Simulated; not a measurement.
Starting geometry of a relaxation of a model of amorphous Si$_{28}$C$_{28}$H$_{20}$, as a machine-learned potential (CHGNet) left it. It is a model cell: composition and starting density were chosen by hand, and all elements were melted together.

```xyz
76
Lattice="9.5193 0.0000 0.0000 0.0000 9.5193 0.0000 0.0000 0.0000 9.5193" Properties=species:S:1:pos:R:3 pbc="T T T"
Si     6.6845     1.3005     1.0623
Si     4.3522     5.5309     6.2951
Si     9.4916     4.7195     2.0229
Si     2.8206     5.6020     0.7299
Si     1.1202     4.9369     4.3486
Si     4.2571     9.0288     6.3918
Si     2.6437     3.4732     6.7315
Si     2.0970     8.6053     0.0982
Si     5.2569     6.7195     8.5314
Si     6.2481     6.7310     5.1919
Si     7.4053     7.5820     1.0711
Si     8.7108     1.3140     3.2061
Si     3.6500     0.1923     4.1868
Si     2.8305     7.5210     7.2562
Si     7.1448     0.0813     4.3134
Si     5.6981     1.0655     7.3485
Si     7.6099     9.3936     8.0638
Si     9.3422     0.6784     1.0067
Si     5.3640     3.0567     8.5337
Si     3.7143     5.4428     3.5895
Si     5.0826     4.6032     1.1411
Si     7.3441     5.1213     0.9342
Si     8.0842     7.0729     7.7311
Si     4.3966     8.4628     0.3500
Si     0.5479     7.5759     2.4523
Si     6.3370     2.0463     5.3055
Si     5.4361     1.3692     3.2105
Si     1.4280     0.8400     4.0086
C      5.2153     5.1829     4.6965
C      1.1562     6.8221     4.0735
C      0.3467     9.4430     2.7022
C      7.7588     9.3286     0.4115
C      7.0129     6.3983     9.0965
C      5.1272     7.2570     6.6852
C      1.4247     0.8497     0.1186
C      6.0647     7.6776     2.4556
C      8.4435     3.5678     0.9345
C      1.2461     7.9499     8.0435
C      1.8496     4.2672     1.7461
C      7.8365     6.2551     6.0625
C      1.5314     2.2446     7.5781
C      4.1357     4.1807     7.6718
C      0.0597     2.6811     7.4931
C      4.7441     7.4976     1.9065
C      6.4665     7.9495     3.7742
C      8.2791     2.2371     1.4391
C      2.4143     4.1354     3.1878
C      4.2154     5.0846     8.9855
C      2.0206     1.8538     8.9410
C      2.6044     6.6966     4.4951
C      8.7547     6.4630     1.7321
C      2.5930     6.1622     5.9565
C      0.3164     6.8001     8.4096
C      4.1636     6.1321     1.9597
C      1.6525     4.9429     6.1246
C      8.9977     4.3359     3.8234
H      2.9664     2.2712     9.3036
H      0.1790     6.8001     9.5088
H      0.7545     5.8116     8.2218
H      2.7168     3.1077     3.4377
H      8.1156     4.8979     4.1265
H      1.6497     1.3617     6.9216
H      1.9019     3.2881     1.2435
H      0.6257     7.3707     4.8705
H      0.7806     5.1681     6.7475
H      7.8421     5.1612     6.1898
H      8.6663     6.5101     5.3893
H      1.6775     7.6830     1.2850
H      0.7321     8.7533     7.4901
H      9.2210     3.1941     8.4006
H      5.7448     4.2211     4.6369
H      0.8102     0.4807     5.3163
H      9.4157     3.3419     6.6376
H      8.9361     1.8005     7.3197
H      3.1317     7.6619     4.3969
H      8.8660     3.2895     4.1384
```

These are PBE, scalar-relativistic without spin-orbit coupling (plane waves to 420 eV, PAW) values and carry that method's errors. Sampling: one k-point at (1/4, 1/4, 1/4); Fermi-Dirac width 0.05 eV; no spin polarisation. The cell is held.

Neighbours within Si-Si 2.56 Å, Si-C 2.18 Å, Si-H 1.70 Å, C-C 1.80 Å, C-H 1.32 Å, H-H 0.90 Å count as bonded.

Question: What does the relaxation do?

Answer: The energy falls by 140 meV/atom in 25 steps, and the largest force component goes from 2.15 to 0.019 eV/Å. The calculation finished and met its thresholds. Stress components of up to 4.7 GPa stay. Mean coordination at one set of cut-offs (metal atoms count anions alone where O, N, F or Cl are present): Si 3.96 to 3.71, C 3.79 to 3.71, H 1.05 to 1.00. A later run seeded with moments lost them.

Question: Which 12 atoms move most, and how (Å, apart from the cell's own change and a common shift)?

Answer: 
```json
[
 {"atom": "Si13", "dx": "-0.51", "dy": "1.11", "dz": "1.04"},
 {"atom": "Si21", "dx": "-0.16", "dy": "-1.53", "dz": "0.02"},
 {"atom": "H57", "dx": "-0.07", "dy": "-1.13", "dz": "-1.00"},
 {"atom": "Si15", "dx": "-1.10", "dy": "0.08", "dz": "-0.88"},
 {"atom": "Si22", "dx": "-0.46", "dy": "-0.85", "dz": "-0.80"},
 {"atom": "H74", "dx": "-0.13", "dy": "0.56", "dz": "1.03"},
 {"atom": "Si27", "dx": "-0.92", "dy": "0.50", "dz": "0.20"},
 {"atom": "H70", "dx": "0.46", "dy": "0.61", "dz": "0.42"},
 {"atom": "C48", "dx": "-0.40", "dy": "0.48", "dz": "-0.53"},
 {"atom": "Si4", "dx": "0.60", "dy": "-0.45", "dz": "0.00"},
 {"atom": "H72", "dx": "-0.46", "dy": "-0.52", "dz": "0.22"},
 {"atom": "H62", "dx": "-0.60", "dy": "0.38", "dz": "-0.13"}
]
```
